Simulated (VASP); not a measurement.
# InSb: energy against volume

InSb (zinc blende, F-43m, 36.475 Å³/atom and stress up to 0.04 GPa in the relaxed cell, cube axes along x, y and z) under an equal strain ε along all three axes. PBE in VASP (plane waves, PAW), 480 eV, 8×8×8 Γ-centred mesh, Methfessel-Paxton smearing 0.10 eV; ions are relaxed, or left where forces stay under 0.02 eV/Å, within the symmetry of each cell. Against the start cell, which lies near the measured one, the relaxed cell differs by 7.2 % in volume; the values below rest on it.

Here V stands for volume and E for E less E0.

| volume (Å³/atom) | E less E0 (meV/atom) | pressure (GPa) |
|---|---|---|
| 33.290 | ? | ? |
| 34.330 | 17.10 | 2.64 |
| 34.858 | 9.57 | 1.91 |
| 35.392 | 4.29 | 1.24 |
| 35.931 | 1.14 | 0.61 |
| 36.475 | 0.00 | 0.04 |
| 37.025 | 0.75 | -0.50 |
| 37.580 | 3.30 | -0.99 |
| 38.141 | 7.53 | -1.45 |
| 38.708 | 13.34 | -1.86 |

Taking the third-order Birch-Murnaghan form, a cubic in V^(-2/3) for E over the 9 complete rows: With u = V^(-2/3) - 0.0910, the rows have u = 0.0036711, 0.0027127, 0.0017677, 0.0008376, -0.0000778, -0.0009805, -0.0018690, -0.0027451, -0.0036091. Least squares gives E = 0.023 + 369.4·u + 1145618·u² + 5712506·u³. Residuals (row less fit): -0.001, 0.001, 0.003, 0.000, -0.001, -0.007, 0.003, 0.006, -0.004; standard error 0.005 (degrees of freedom: 5). Its minimum lies at u = -0.0001614, so V0 = (0.0908386)^(-3/2) = 36.53. There d²E/du² = 2286000 and d³E/du³ = 3.428e7, so B0 = (4/9) × 36.53^(-7/3) × 2286000 × 0.160218 = 36.8 GPa (the last factor turns the table's units into GPa).

Question: Predict the withheld E at V = 33.290 from the fit, and compare with the calculation.

Answer: u = 0.0056327, so E = 0.023 + 369.4 × 0.0056327 + 1145618 × 0.0056327² + 5712506 × 0.0056327³ = 39.472 meV/atom. The calculation gives 39.44 meV/atom, 0.032 meV/atom below the prediction (0.1 % of the range of E in the table). The row lies outside the fitted rows, so this is an extrapolation. The scatter of the fitted rows lies at the last printed digit.

This level leaves no gap over 0.05 eV at strain -3.00, -2.00, -1.50, -1.00, -0.50, 0.00, 0.50, 1.00, 1.50, 2.00 %. Spin-orbit coupling is left out, which can shift these values for the heavy elements here. Other structures, which can take over under pressure, weren't tried. The same form fitted to the pressure column gives B0' = 4.9. Rows are the converged runs of the series near zero and its far end; series whose fitted rows scatter by over a few per cent of the range, as at a crossing or softening among them, aren't shown in this form.
